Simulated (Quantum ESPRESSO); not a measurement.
Output of a Quantum ESPRESSO run (abridged):

```
     Message from routine setup:
     using ibrav=0 with symmetry is DISCOURAGED, use correct ibrav instead
     G-vector sticks info
     --------------------
     sticks:   dense  smooth     PW     G-vecs:    dense   smooth      PW
     Sum        2177    1085    333                65765    23237    3861

     bravais-lattice index     =            0
     lattice parameter (alat)  =       9.2344  a.u.
     unit-cell volume          =     680.0156 (a.u.)^3
     number of atoms/cell      =            4
     number of atomic types    =            2
     number of electrons       =        41.00
     number of Kohn-Sham states=           25
     kinetic-energy cutoff     =      40.0000  Ry
     charge density cutoff     =     320.0000  Ry
     scf convergence threshold =      1.0E-10
     mixing beta               =       0.7000
     number of iterations used =            8  plain     mixing
     Exchange-correlation=  SLA  PZ   NOGX NOGC
                           (   1   1   0   0   0   0   0)

     crystal axes: (cart. coord. in units of alat)
               a(1) = (   1.000000   0.000000   0.000000 )
               a(2) = (   0.000000   1.000000   0.000000 )
               a(3) = (   0.000000   0.000000   0.863547 )

     reciprocal axes: (cart. coord. in units 2 pi/alat)
               b(1) = (  1.000000  0.000000  0.000000 )
               b(2) = (  0.000000  1.000000  0.000000 )
               b(3) = (  0.000000  0.000000  1.158015 )

     ./y_lda_v1.4.uspp.F.UPF
     Pseudo is Ultrasoft + core correction, Zval = 11.0
     Using radial grid of  885 points,  6 beta functions with:
     Q(r) pseudized with  8 coefficients,  rinner =    1.200   1.200   1.200
                                                       1.200   1.200

     ./mg_lda_v1.4.uspp.F.UPF
     Pseudo is Ultrasoft, Zval = 10.0
     Using radial grid of  821 points,  7 beta functions with:
     Q(r) pseudized with  8 coefficients,  rinner =    1.200   1.200   1.200
                                                       1.200   1.200

     atomic species   valence    mass     pseudopotential
     Y                11.00    88.90580     Y ( 1.00)
     Mg               10.00    24.30500     Mg( 1.00)

     16 Sym. Ops., with inversion, found

   Cartesian axes

     site n.     atom                  positions (alat units)
         1        Y      tau(   1) = (   0.0000000   0.0000000   0.4317734  )
         2        Mg     tau(   2) = (   0.0000000   0.5000000   0.0000000  )
         3        Mg     tau(   3) = (   0.5000000   0.0000000   0.0000000  )
         4        Mg     tau(   4) = (   0.5000000   0.5000000   0.4317734  )

   Crystallographic axes

     site n.     atom                  positions (cryst. coord.)
         1        Y      tau(   1) = (  0.0000000  0.0000000  0.5000000  )
         2        Mg     tau(   2) = (  0.0000000  0.5000000  0.0000000  )
         3        Mg     tau(   3) = (  0.5000000  0.0000000  0.0000000  )
         4        Mg     tau(   4) = (  0.5000000  0.5000000  0.5000000  )

     number of k points=    40  Methfessel-Paxton smearing, width (Ry)=  0.0073
                       cart. coord. in units 2pi/alat
        k(    1) = (   0.0000000   0.0000000   0.0000000), wk =   0.0092593
        k(    2) = (   0.0000000   0.0000000   0.1930025), wk =   0.0185185
        k(    3) = (   0.0000000   0.0000000   0.3860049), wk =   0.0185185
   [... 37 lines left out ...]

     Dense  grid:    65765 G-vectors     FFT dimensions: (  54,  54,  45)

     Smooth grid:    23237 G-vectors     FFT dimensions: (  40,  40,  36)

     Initial potential from superposition of free atoms

     starting charge      40.0956, renormalised to      41.0000

     Self-consistent Calculation

     iteration #  1     ecut=    40.00 Ry     beta= 0.70
     Davidson diagonalization with overlap

---- Real-time Memory Report at c_bands before calling an iterative solver
           270 MiB given to the printing process from OS
            88 MiB allocation reported by mallinfo(arena+hblkhd)
------------------
     ethr =  1.00E-02,  avg # of iterations =  4.6

     Threshold (ethr) on eigenvalues was too large:
     Diagonalizing with lowered threshold

     Davidson diagonalization with overlap

---- Real-time Memory Report at c_bands before calling an iterative solver
           323 MiB given to the printing process from OS
           105 MiB allocation reported by mallinfo(arena+hblkhd)
------------------
     ethr =  7.78E-04,  avg # of iterations =  2.5

     total energy              =    -467.95210530 Ry
     estimated scf accuracy    <       0.30194150 Ry

     iteration #  2     ecut=    40.00 Ry     beta= 0.70
     Davidson diagonalization with overlap

---- Real-time Memory Report at c_bands before calling an iterative solver
           325 MiB given to the printing process from OS
           107 MiB allocation reported by mallinfo(arena+hblkhd)
------------------
     ethr =  7.36E-04,  avg # of iterations =  2.2

     total energy              =    -468.01406569 Ry
     estimated scf accuracy    <       0.02324891 Ry

     iteration #  3     ecut=    40.00 Ry     beta= 0.70
     Davidson diagonalization with overlap

---- Real-time Memory Report at c_bands before calling an iterative solver
           326 MiB given to the printing process from OS
           107 MiB allocation reported by mallinfo(arena+hblkhd)
------------------
     ethr =  5.67E-05,  avg # of iterations =  3.8

     total energy              =    -468.01741648 Ry
     estimated scf accuracy    <       0.01078976 Ry

   [... 5 blocks of this kind left out ...]

     iteration #  9     ecut=    40.00 Ry     beta= 0.70
     Davidson diagonalization with overlap

---- Real-time Memory Report at c_bands before calling an iterative solver
           330 MiB given to the printing process from OS
           112 MiB allocation reported by mallinfo(arena+hblkhd)
------------------
     ethr =  1.76E-11,  avg # of iterations =  3.7

     total energy              =    -468.02114472 Ry
     estimated scf accuracy    <          3.9E-10 Ry

     iteration # 10     ecut=    40.00 Ry     beta= 0.70
     Davidson diagonalization with overlap

---- Real-time Memory Report at c_bands before calling an iterative solver
           331 MiB given to the printing process from OS
           112 MiB allocation reported by mallinfo(arena+hblkhd)
------------------
     ethr =  9.50E-13,  avg # of iterations =  3.5

     End of self-consistent calculation

          k = 0.0000 0.0000 0.0000 (  2933 PWs)   bands (ev):

   -68.6233 -68.4202 -68.4196 -36.2307 -36.0799 -36.0464 -36.0464 -35.8605
   -35.8605 -35.8595 -35.8586 -35.8500 -35.8500 -16.2936 -16.2936 -16.2148
     0.3034   5.0560   5.7208   6.4295   6.4295   7.8621   8.4380   8.4380
     8.6022

     occupation numbers
     1.0000   1.0000   1.0000   1.0000   1.0000   1.0000   1.0000   1.0000
     1.0000   1.0000   1.0000   1.0000   1.0000   1.0000   1.0000   1.0000
     1.0000   1.0000   1.0000  -0.0338  -0.0338  -0.0000  -0.0000  -0.0000
    -0.0000

          k = 0.0000 0.0000 0.1930 (  2904 PWs)   bands (ev):

   -68.6233 -68.4202 -68.4196 -36.2307 -36.0800 -36.0463 -36.0463 -35.8606
   -35.8606 -35.8590 -35.8587 -35.8500 -35.8500 -16.2922 -16.2922 -16.2314
     0.5614   5.2325   5.4125   6.3560   6.3560   7.3006   7.9618   8.3887
     8.3887

     occupation numbers
     1.0000   1.0000   1.0000   1.0000   1.0000   1.0000   1.0000   1.0000
     1.0000   1.0000   1.0000   1.0000   1.0000   1.0000   1.0000   1.0000
     1.0000   1.0000   1.0000   0.1948   0.1948  -0.0000  -0.0000  -0.0000
    -0.0000

   [... 38 blocks of this kind left out ...]

     the Fermi energy is     6.3168 ev

!    total energy              =    -468.02114472 Ry
     estimated scf accuracy    <          3.5E-12 Ry
     smearing contrib. (-TS)   =       0.00011665 Ry
     internal energy E=F+TS    =    -468.02126136 Ry

     The total energy is F=E-TS. E is the sum of the following terms:
     one-electron contribution =    -336.22274075 Ry
     hartree contribution      =     163.95300504 Ry
     xc contribution           =     -76.47356657 Ry
     ewald contribution        =    -219.27795908 Ry

     convergence has been achieved in  10 iterations

     Forces acting on atoms (cartesian axes, Ry/au):

     atom    1 type  1   force =     0.00000000    0.00000000    0.00000000
   [... zero for the other atoms too ...]

     Total force =     0.000000     Total SCF correction =     0.000000

          total   stress  (Ry/bohr**3)                   (kbar)     P=      -23.28
  -0.00017274   0.00000000   0.00000000          -25.41        0.00        0.00
   0.00000000  -0.00017274   0.00000000            0.00      -25.41        0.00
   0.00000000   0.00000000  -0.00012924            0.00        0.00      -19.01

   JOB DONE.
```

What input produced this log?

Other spellings and defaults could give the same log, and not every line can be read from it. The input that was run (DFT, LDA (PZ), plane waves, GBRV 1.5 ultrasoft (LDA) pseudopotentials):

```fortran
&control
    calculation = 'scf'
    prefix = 'pwscf'
    outdir = './work'
    pseudo_dir = './'
    verbosity = 'high'
    tprnfor = .true.
    tstress = .true.
/
&system
    ibrav = 0
    nat = 4
    ntyp = 2
    ecutwfc = 40
    ecutrho = 320
    occupations = 'smearing'
    smearing = 'methfessel-paxton'
    degauss = 0.0073499
/
&electrons
    conv_thr = 1e-10
/
ATOMIC_SPECIES
Y     88.9058  y_lda_v1.4.uspp.F.UPF
Mg    24.3050  mg_lda_v1.4.uspp.F.UPF
ATOMIC_POSITIONS crystal
Y     0.0000000000    0.0000000000    0.5000000000
Mg    0.0000000000    0.5000000000    0.0000000000
Mg    0.5000000000    0.0000000000    0.0000000000
Mg    0.5000000000    0.5000000000    0.5000000000
K_POINTS automatic
6 6 6  0 0 0
CELL_PARAMETERS bohr
   9.2344490642     0.0000000000     0.0000000000
   0.0000000000     9.2344490642     0.0000000000
   0.0000000000     0.0000000000     7.9743796843
```

The starting cell comes from a database of computed structures (which also holds hypothetical and non-ambient phases and stackings), without a prior relaxation at this level.
